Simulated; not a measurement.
# HgS, response to strain

The reference is HgS in the zinc blende structure (space group F-43m, No. 216; a = 5.876 Å).

Strains are applied to the cell and any free atomic positions relax.

Method: PBEsol, no SOC.

Candidates:
(a) isotropic strain +0.50 %
(b) isotropic strain +3.00 %
(c) isotropic strain +2.50 %
(d) isotropic strain −3.00 %

Notes on the quantities. energy relative to the base: free energy F.

**Question.** Order them by energy relative to the base, highest first.

**Answer.** (d) isotropic strain −3.00 % (+44 meV/atom), (b) isotropic strain +3.00 % (+34 meV/atom), (c) isotropic strain +2.50 % (+24 meV/atom), (a) isotropic strain +0.50 % (+1.1 meV/atom)

The unstrained crystal is gapless at this level; all final runs use a Γ-centred 10 × 10 × 10 mesh. Stability against distortions was not tested. All final runs are without spin polarisation.
